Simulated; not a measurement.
## Enthalpy of formation of cubic Pa-3 C2H2 (model structure) at several levels of theory

Values are relative to graphite and H2 gas, from static-lattice 0 K energies without zero-point or thermal terms. No measured value is used here.

```json
[
 {"level (code)": "LDA", "value (eV/atom)": "0.616"},
 {"level (code)": "PBE", "value (eV/atom)": "0.537"},
 {"level (code)": "PBEsol", "value (eV/atom)": "0.604"},
 {"level (code)": "r²SCAN", "value (eV/atom)": "0.559"},
 {"level (code)": "HSE06", "value (eV/atom)": "0.561"}
]
```

HSE06: C2H2 is a molecular insulator, but the graphite reference is a semimetal, for which hybrids are sensitive to the k mesh. Values are at the level's own relaxed cell; HSE06 at the r²SCAN cell. The program's density-functional and Hartree–Fock values are scalar-relativistic unless marked +SOC, with PAW data made under PBE.

A model structure was made by putting elements into a prototype or built by hand; it is no filed structure, need not be a known phase, and can be a saddle point held by its symmetry.

The program is a code for electronic structure.
